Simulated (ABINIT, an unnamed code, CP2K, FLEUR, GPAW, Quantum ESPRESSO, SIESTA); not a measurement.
# Code comparison for Ru (P1, 4 atoms in the cell)

Self-consistent single point.

```
CELL_PARAMETERS angstrom
      2.68608     0.00000     0.00000
     -1.34304     2.32621     0.00000
      0.00000     0.00000     8.64248
ATOMIC_POSITIONS crystal
  Ru 0.98266 0.97961 0.00325
  Ru 0.98933 0.00860 0.49273
  Ru 0.36360 0.70050 0.24872
  Ru 0.66442 0.31129 0.75530
```

All programs got the same cell, k-point mesh and kind of occupations (in the unnamed code's words: kpoints.mp_grid.grid = 7 7 2; scf.occupations.method = fermi_dirac; scf.occupations.width = 0.05 eV); potentials, basis and cutoffs are each program's usual ones.

```csv
code,model,pressure (GPa),largest force (eV/Å),k-points,cutoff
Quantum ESPRESSO,"PBE, GBRV 1.5 ultrasoft (PBE) pseudopotentials",8.40,0.964,50,40 Ry
CP2K,"PBE, GPW, DZVP-MOLOPT-SR-GTH basis, GTH-PBE potentials (GTH_POTENTIALS)",9.62,0.999,50,grid 500 Ry
GPAW,"PBE, GPAW PAW datasets PBE (gpaw-data 1.0.1)",7.94,0.957,50,600 eV
ABINIT,"PBE, norm-conserving pseudopotentials (PseudoDojo nc-sr-05 PBE standard)",9.36,0.981,50,1143 eV
unnamed code,"PBE, PAW files",8.65,0.970,50,420 eV
SIESTA,"GGA PBE, numerical atomic orbitals DZP, PseudoDojo PBE standard norm-conserving potentials (rewritten from UPF to PSML)",9.77,1.156,53,grid 400 Ry
FLEUR,"PBE, all-electron FLAPW (FLEUR), scalar-relativistic valence",–,0.985,50,Kmax 3.6 1/bohr
```

Size of the force on each atom (eV/Å): Sizes of forces hide their directions.

| code | Ru1 | Ru2 | Ru3 | Ru4 |
|---|---|---|---|---|
| Quantum ESPRESSO | 0.662 | 0.964 | 0.870 | 0.771 |
| CP2K | 0.678 | 0.999 | 0.884 | 0.793 |
| GPAW | 0.655 | 0.957 | 0.860 | 0.764 |
| ABINIT | 0.667 | 0.981 | 0.875 | 0.782 |
| unnamed code | 0.664 | 0.970 | 0.872 | 0.775 |
| SIESTA | 0.712 | 1.156 | 0.878 | 0.881 |
| FLEUR | 0.678 | 0.985 | 0.890 | 0.776 |

A dash marks a value that a program does not give, or that is left out as unsure.

The spread over the programs that give each value: pressure within 1.83 GPa; largest force within 0.199 eV/Å.

The starting cell was generated: these elements placed on a structure prototype, without a prior relaxation; it need not be a known phase or ordering of this composition. Its atoms were displaced at random from the sites of space group no. 194. On the unnamed code's run: Spin polarisation is off. In the base run, with a pressure of about 9 GPa the cell is away from its equilibrium volume at this level. Without a gap this mesh is coarse (it stands for a supercell whose shortest vector is 17 Å).

Task: Why do the programs differ, and what cannot be compared?

Result: Differences of this kind can come from the potentials, where these differ, and from what each basis and cutoff leave unconverged. The valence holds different numbers of electrons (Quantum ESPRESSO 64, CP2K 64, GPAW 64, ABINIT 64, the unnamed code 64, SIESTA 64, FLEUR 56). The zero of total energies and Fermi levels follows the potentials and each program's conventions, so they are not compared here. CP2K and SIESTA use small atom-centred bases, whose incompleteness enters pressures, forces and empty levels differently from a plane-wave cutoff. FLEUR treats all electrons, but the usual bases taken here (sphere radii, linearisation, local orbitals, empty states) were not tested for convergence, so the values are no reference for the others. The unnamed code's pressure is given at a fixed set of plane waves, as the other plane-wave codes print theirs; with its correction for the finite basis it is 8.90 GPa (the shift of 0.25 GPa shows how far the cutoff is from converged). The programs reduce the same mesh by symmetry to different extents, which changes the work and not the result. In the pressure, CP2K (by 1.10) and SIESTA (by 1.25) lie more than 1 GPa from the median of the plane-wave programs. In the force vectors, SIESTA (by 0.196) lies more than 0.08 eV/Å from the median of the plane-wave programs.

The shared mesh is coarse (it stands for a supercell whose shortest vector is 17 Å), so the values are not converged in it.

Left out of this page: Elk (not drawn, or without a comparable value).

Keys are those of the unnamed code.
